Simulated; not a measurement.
```yaml
crystal:
  lattice:
    - [0.00000, 3.50280, 3.59037]
    - [3.50280, 0.00000, 3.59037]
    - [3.50280, 3.50280, 0.00000]
  atoms:
    - { symbol: K, position: [0.00000, 0.00000, 0.00000] }
    - { symbol: I, position: [0.50000, 0.50000, 0.50000] }
```

No spin polarisation.

Method: PBEsol (PAW; 420 eV plane waves; scalar-relativistic without spin-orbit coupling). k-mesh 8×8×8 (Γ-centred); smearing 0.05 eV (Fermi–Dirac).

Predict the band gap, valence-band top at Γ, gap character and stress.


- Band gap: 3.82 eV
- Valence-band top at Γ (three highest levels, from the VBM): 0.00, 0.00, -0.01 eV
- Gap character: direct at Γ
- Stress (xx, yy, zz, yz, xz, xy; compression positive): (-0.08, -0.08, -0.61, 0.00, 0.00, 0.00) GPa

With I present, leaving out spin-orbit coupling can change the band edges. The cells carry an imposed strain or load. No phonon test of stability was made. The cell was made from KI in the rock salt structure (space group Fm-3m, No. 225) by this change: uniaxial strain ε_zz = +2.50 %.
